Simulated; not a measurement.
Defect migration in zinc-blende AlAs: As vacancy, charge state +1. The step: one As atom jumps into the vacancy from a nearby As site; the atom moves 4.09 Å along (0.00, -0.50, -0.50) of the unit cell; the moving atom starts with neighbours Al at 2.42, 2 Al at 2.49, Al at 2.51 Å and ends with 3 Al at 2.48, Al at 2.49 Å. DFT values are from the program (plane-wave PAW, 420 eV unless said) in a cell of 64 host sites, spin-restricted, static, with no finite-size correction. The charge state is imposed; whether it is stable for some Fermi level was not computed. Forms of the defect that were not tried may lie lower. For the PBE band: the program found a first-order saddle point.

| Level | Forward barrier (eV) | Cost of the band or of the saddle's single point |
|---|---|---|
| PBE, one k-point at (0.250, 0.250, 0.250), band relaxed | 2.09 | around 2.8 core-hours (rough) |
| PBE, a 2×2×2 k-point mesh shifted by half a step, same geometries | 2.04 | very roughly 7 core-minutes |
| r2SCAN at 500 eV, one k-point at (0.250, 0.250, 0.250), same geometries | ? | about 4 core-minutes (a rough figure) |

Problem. Some entries are withheld; supply them.

Solution. 
- r2SCAN at 500 eV, one k-point at (0.250, 0.250, 0.250), same geometries, Forward barrier (eV): 2.41

The program is a quantum-chemistry and plane-wave code.
